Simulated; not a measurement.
A bare Be wire along [11-20], 9 atoms a period, stretched and compressed along its axis from its relaxed period of 2.198 Å, atoms relaxed at each length.

Level of theory: PBE (plane waves to 420 eV, PAW). Mesh 1×1×28. No spin polarisation. Isolated but for its images some 11 Å away. An idealised model, cut from the bulk lattice. It keeps the symmetry and period of its start, so it need not be a minimum against all distortions. Buckling under compression is shut out by symmetry and the short period. Energies are free energies at a Fermi–Dirac width of 0.05 eV, from the unstrained cell.

```
strain (%)  energy (meV a period)  axial force (nN)
----------  ---------------------  ----------------
-3.0                          +70             -3.57
-1.5                          +16             -1.67
0.0                             0             +0.01
+1.5                          +14             +1.37
+3.0                          +56             +2.61
+6.0                         +196             +3.59
```

The slope of the force at zero strain is 100 nN.
